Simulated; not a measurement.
Consider this model of amorphous Si25O58 on polar orthorhombic HfO2 (001). The frame is taken from a snapshot of dynamics held at 1485 K (mean kinetic temperature of the stretch 1512 K), run with the CHGNet potential and a short-range wall. O atoms were pushed apart under 1.9 Å during the dynamics, to hinder bonds among them. The film was packed at a set density and make-up, and crystal atoms are held in the hot stages. The stretch lasted under a few ps.

```xyz
171
Lattice="10.5877 0.0000 0.0000 0.0000 10.1382 0.0000 0.0000 0.0000 22.5602" Properties=species:S:1:pos:R:3 pbc="T T T"
Hf     2.7280     4.0012     1.1213
Hf     0.0602     1.8772     0.9903
Hf     2.5461     9.1864     1.1472
Hf     0.3611     6.2800     0.9346
Hf     8.3562     3.8094     0.9628
Hf     5.5363     1.3271     0.7680
Hf     7.9862     8.9329     1.1506
Hf     5.5123     6.2867     0.8949
Hf     5.1213     3.7192     3.5810
Hf     2.4743     1.3499     3.5810
Hf     5.1213     8.7883     3.5810
Hf     2.4743     6.4190     3.5810
Hf    10.4152     3.7192     3.5810
Hf     7.7682     1.3499     3.5810
Hf    10.4152     8.7883     3.5810
Hf     7.7682     6.4190     3.5810
Hf     2.8195     3.7192     6.1316
Hf     0.1726     1.3499     6.1316
Hf     2.8195     8.7883     6.1316
Hf     0.1726     6.4190     6.1316
Hf     8.1134     3.7192     6.1316
Hf     5.4665     1.3499     6.1316
Hf     8.1134     8.7883     6.1316
Hf     5.4665     6.4190     6.1316
Hf     5.1269     3.6910     8.6814
Hf     2.3139     1.7760     8.7751
Hf     4.7383     9.1902     8.8778
Hf     2.3643     6.5640     8.6571
Hf    10.2174     3.6187     8.5510
Hf     7.8083     1.0767     9.0684
Hf    10.3684     9.0618     8.4018
Hf     7.2532     6.2191     8.8308
O      4.6247     4.8432     0.3710
O      1.4357     0.3451     0.1123
O      4.1712    10.1315     0.4792
O      2.1315     5.7213     0.5380
O     10.1389     4.5845     0.1051
O      6.9360     0.1232     0.3735
O      9.6937     9.9549     0.4368
O      7.3924     5.1140    22.5084
O      1.6218     2.7760     2.3376
O      4.2293     2.5705     2.1198
O      1.3476     7.8925     2.3678
O      4.1049     7.2403     2.3433
O      6.9459     2.6353     1.8424
O      9.3734     2.2078     2.4551
O      6.7301     7.7998     2.1527
O      9.4100     7.3461     2.2446
O      3.3595     4.7264     2.8506
O      0.7126     0.3427     2.8506
O      3.3595     9.7955     2.8506
O      0.7126     5.4117     2.8506
O      8.6534     4.7264     2.8506
O      6.0064     0.3427     2.8506
O      8.6534     9.7955     2.8506
O      6.0064     5.4117     2.8506
O      1.2133     2.7231     4.8571
O      3.8603     2.3459     4.8571
O      1.2133     7.7922     4.8571
O      3.8603     7.4150     4.8571
O      6.5072     2.7231     4.8571
O      9.1541     2.3459     4.8571
O      6.5072     7.7922     4.8571
O      9.1541     7.4150     4.8571
O      4.5813     4.7264     5.4012
O      1.9344     0.3427     5.4012
O      4.5813     9.7955     5.4012
O      1.9344     5.4117     5.4012
O      9.8752     4.7264     5.4012
O      7.2282     0.3427     5.4012
O      9.8752     9.7955     5.4012
O      7.2282     5.4117     5.4012
O      1.2469     2.7491     7.1155
O      3.8996     2.3541     7.3791
O      1.4355     7.8013     7.4383
O      3.8740     7.7676     7.7417
O      6.5401     2.5009     7.5997
O      9.4835     2.4645     7.0952
O      6.7087     7.5763     7.4450
O      9.5610     7.4761     7.4080
O      3.6637     4.7816     7.9467
O      0.6838     0.6127     8.1206
O      3.0870     9.9125     8.1034
O      0.6423     5.4928     8.4424
O      8.8417     4.9684     7.8143
O      6.1612     0.1062     8.0492
O      8.8491     0.0093     7.5266
O      6.2937     4.8717     7.5615
Si     9.5624     9.4815    14.7365
Si     4.0967     7.8612    13.9238
Si     9.9152     9.3027    11.1671
Si     1.9735     2.5441    20.4697
Si     2.8704     2.1878    16.6799
Si     2.9496     2.2414    13.3380
Si     0.0120     9.3284    17.3351
Si     0.9006     4.0680    18.3117
Si     8.8159     6.6998    11.9465
Si     0.2274     9.4593    22.1252
Si     6.4476     3.5898    11.8510
Si     4.8368     1.4966    11.2767
Si     4.1401     4.9762    13.2313
Si     7.6126     6.4358    21.5319
Si     1.8099     8.6385    15.3394
Si     9.1326     4.2786    13.2496
Si     4.1848     7.0133    11.1498
Si     8.3219     4.5582    18.8835
Si    10.5545     1.5859    13.1315
Si     9.9135     0.7049    19.8574
Si     8.6585     5.7621    15.9006
Si     4.2431     1.7376    18.6755
Si     0.8729     6.7490    17.0121
Si     6.8159     1.9338    20.1349
Si     7.1829     7.9256    14.3136
O      4.3124     1.5760    12.7758
O      5.6290     8.3013    14.3581
O      9.6537     8.1201    12.1598
O      3.1561     9.0640    14.4047
O      0.9211     7.9587    22.4286
O      7.6748     3.2846    19.5550
O      7.6566     6.9271    13.0243
O     10.1213     1.0226    14.4644
O      4.1201     5.5076    11.6686
O      0.4303     1.8864    20.3849
O      3.7734     0.7987    17.3427
O      1.7489     1.3329    12.7623
O      8.2668     5.0130    17.3374
O      0.3928     8.8709    14.2952
O      3.2723     1.8015    20.0384
O      1.3827     9.7674    16.4010
O      5.7971     2.2269    21.4312
O      8.8760     9.7134    10.0099
O      3.9775     6.2200    14.3374
O      1.5091     5.4979    17.8438
O      9.9693     4.2885    19.0355
O      8.5732     6.5067    10.3380
O      8.0777     9.2353    13.9847
O      2.0127     7.2695    15.9699
O     10.1206     0.2192    18.3912
O      7.4168     7.0148    15.7785
O      0.1298     7.9479    17.9327
O      1.9802     2.9662    22.1810
O      1.0942     2.8103     9.7425
O      7.9424     3.7611    12.2445
O     10.2889     6.0032    15.9041
O      0.1110     9.5537    20.6123
O      6.3777     1.8253    11.6317
O      2.9681     2.0855    15.0484
O      7.6706     5.7723    19.8515
O      8.7130     2.4634     9.6327
O      1.7858     3.9799    19.6669
O     10.3097     3.2379    12.8670
O      4.7687    10.1184    10.5698
O      2.8837     7.4348    10.3217
O      9.9574     5.6426    12.7939
O      3.0883     3.8504    13.3778
O      9.4135     9.3745    16.3486
O      6.1864     4.4925    10.3252
O      3.9890     2.6333    10.1465
O      8.2285     0.8378    20.0115
O      4.1549     8.0495    12.3582
O      1.4941     2.7499    17.3627
O     10.1698     0.5843    11.9722
O      5.3999     7.3409     9.9589
O      8.7020     7.6438    21.9802
O      6.3257     7.3511    21.8424
O      3.9692     3.0916    17.7440
O      5.6744     4.3164    13.2476
O      8.5117     4.6351    14.7117
O      8.9219     2.3197    22.4843
O      0.6044     8.8663    10.1874
O      5.7212     1.2397    19.1129
```

Method: PBE, scalar-relativistic without spin-orbit coupling (plane waves to 420 eV, PAW). Sampling: the zone centre alone; Fermi-Dirac width 0.1 eV; no spin polarisation.

Q: What static pressure (without the ions' kinetic part) does the frame have on this sampling and cutoff?

A: 1.78 GPa

Q: List the forces that the calculation returns.

A: 
```
atom      Fx     Fy     Fz
-----  -----  -----  -----
Hf1     3.38   0.20  -1.70
Hf2    -0.12  -1.97  -2.80
Hf3     0.87  -1.35  -0.26
Hf4    -2.45   0.94  -0.12
Hf5     0.01  -0.47   0.25
Hf6     0.19   1.91  -0.36
Hf7     1.79  -1.82  -2.47
Hf8     0.78   2.61   1.91
Hf9    -0.25   0.77  -1.88
Hf10   -0.32   0.07   0.31
Hf11    0.33  -0.07  -1.97
Hf12    0.07   0.59  -1.94
Hf13   -0.15   0.46   1.16
Hf14   -0.60  -0.22  -1.56
Hf15   -0.46  -0.59  -1.53
Hf16    0.37   0.07  -1.56
Hf17    0.25  -0.13  -1.77
Hf18   -0.68  -1.27  -2.56
Hf19   -0.31   0.98  -0.51
Hf20   -1.36   0.05  -0.34
Hf21   -0.30   0.50   0.17
Hf22    0.65  -0.14  -0.26
Hf23    0.32  -0.12  -0.64
Hf24    0.76  -0.73  -1.24
Hf25    0.39  -1.15  -1.13
Hf26    0.00  -1.38  -2.04
Hf27    1.01  -1.33  -0.40
Hf28    0.49  -1.76  -0.66
Hf29    0.49   0.07   0.67
Hf30   -1.74  -4.31  -3.45
Hf31   -0.06  -0.68   0.30
Hf32    1.01  -1.12  -0.52
O33    -2.57  -3.25  -0.79
O34     0.00   0.76   0.26
O35    -1.56  -1.53  -0.34
O36     0.46   0.78  -0.03
O37     0.28   0.70   2.37
O38     0.32  -0.07  -0.89
O39    -2.76   2.28   3.00
O40    -1.45   2.18  -0.48
O41    -2.86  -0.48  -0.47
O42    -0.21  -1.22   0.12
O43     1.23  -0.59   0.52
O44    -0.08   1.44  -1.01
O45    -1.17  -0.39   2.10
O46     1.58   1.48  -0.03
O47    -1.07  -1.08   1.93
O48    -0.42   0.32   0.48
O49     0.38   1.13   3.43
O50     1.15   0.81  -0.46
O51    -0.14   0.55   1.82
O52     0.32  -0.55   0.57
O53     0.61  -0.18   0.67
O54    -0.21  -0.16   1.01
O55     0.05   0.39   1.61
O56     0.84  -0.44   0.08
O57     0.22   0.05  -1.48
O58     0.23  -0.08  -0.09
O59     0.24  -0.21   1.24
O60     0.23   0.02   1.64
O61     0.00  -0.08   0.08
O62    -0.59   0.27  -0.83
O63    -0.26  -0.05   0.14
O64     0.02  -0.07   0.45
O65    -0.24   0.29   0.06
O66     0.47  -0.52   0.29
O67    -0.32  -0.08   0.80
O68    -0.12   0.04   1.23
O69     0.10   0.16  -0.25
O70    -0.72  -0.07   0.14
O71     0.19  -1.01  -0.61
O72    -0.34   0.83  -0.97
O73     2.91   2.37   3.89
O74     0.57  -0.24   1.19
O75    -0.66   0.80  -0.18
O76     0.95  -3.44  -2.39
O77     0.72  -0.33   0.75
O78    -1.98   1.55   2.77
O79     0.63  -0.24   0.72
O80    -1.51   1.09   0.07
O81    -2.26   2.04   0.65
O82     0.77   0.50  -0.74
O83    -0.03   1.96   0.20
O84     1.73  -0.17  -0.64
O85    -1.89  -0.39   0.89
O86    -1.00  -0.04  -0.33
O87    -1.27   0.17   1.74
O88    -0.61   2.84   1.24
Si89    0.43   3.09  -0.28
Si90    3.06  -0.67   1.01
Si91    2.97   1.94   0.21
Si92   -3.61   2.97   3.06
Si93    3.12  -0.63   1.09
Si94   -0.70  -1.26   3.87
Si95    2.07   5.17  -0.83
Si96   -0.02  -0.61   2.31
Si97    3.41   0.37   0.98
Si98    3.70  -4.52   0.04
Si99   -0.97   1.71  -0.06
Si100  -2.18  -2.12  -2.44
Si101   2.47   1.63   0.03
Si102   1.62   1.27  -3.40
Si103  -1.22   6.12  -4.77
Si104   0.73   1.03  -0.09
Si105   1.76   1.30  -2.06
Si106   0.92   2.06   1.90
Si107   4.25   2.34  -4.26
Si108  -0.86   0.69   2.92
Si109  -1.71  -0.51   1.67
Si110   0.08  -0.29  -1.22
Si111  -2.31  -3.26   0.06
Si112   1.84  -0.11   0.75
Si113  -0.31  -2.82   0.77
O114   -0.96   0.14   0.37
O115   -0.12   0.02   0.19
O116   -0.79  -1.11  -0.11
O117   -2.41  -1.06   1.97
O118    0.47   1.96  -0.04
O119   -2.24  -2.42   0.02
O120   -2.32  -0.03   0.77
O121   -2.93  -2.19   4.02
O122   -0.68  -0.23   0.29
O123   -0.49  -0.77  -0.93
O124   -2.10   0.60   0.36
O125   -1.75   1.95   0.87
O126   -0.73   0.54  -1.78
O127    2.02  -2.46   0.53
O128    1.67  -1.63  -1.21
O129   -0.58  -0.03   2.15
O130    1.96  -0.43  -0.07
O131   -1.65  -0.34  -0.59
O132   -0.32   0.31  -1.34
O133   -0.62   1.85  -1.71
O134    1.06  -0.48  -1.78
O135   -0.58  -0.18   1.16
O136    1.91   0.91   1.62
O137    0.34  -3.25   1.76
O138    0.54   1.65  -1.07
O139    2.56  -0.36  -2.21
O140    2.16  -6.46   0.89
O141   -0.43  -1.90  -2.61
O142   -0.69   0.83   0.95
O143    1.95   0.64   0.51
O144    0.74   2.03   1.64
O145   -1.70   0.88  -3.85
O146    1.09   3.05  -1.50
O147   -0.37  -0.01   0.41
O148    1.07   0.96   1.77
O149    2.90   4.62   1.26
O150    0.87  -1.54   0.96
O151    0.56  -3.09   1.34
O152   -0.14   2.90   2.04
O153   -1.20  -0.54  -0.74
O154   -2.81   1.00  -2.24
O155   -2.13  -0.66  -0.62
O156   -3.37  -0.37  -3.58
O157    0.41  -1.78   1.25
O158    1.39  -2.48   1.71
O159    0.48   0.91   0.57
O160    0.19   0.04  -0.96
O161   -2.15   0.94  -0.32
O162   -1.48  -1.42  -1.61
O163    0.13  -0.79   0.97
O164    0.31  -1.87   0.66
O165   -2.39  -0.90   0.86
O166   -0.30   0.29  -0.72
O167    0.04  -1.29  -1.97
O168   -0.17  -0.62  -0.10
O169    2.27  -1.18   0.08
O170   -0.67  -0.08   0.71
O171    0.35   0.59  -0.60
```
(forces in eV/Å)
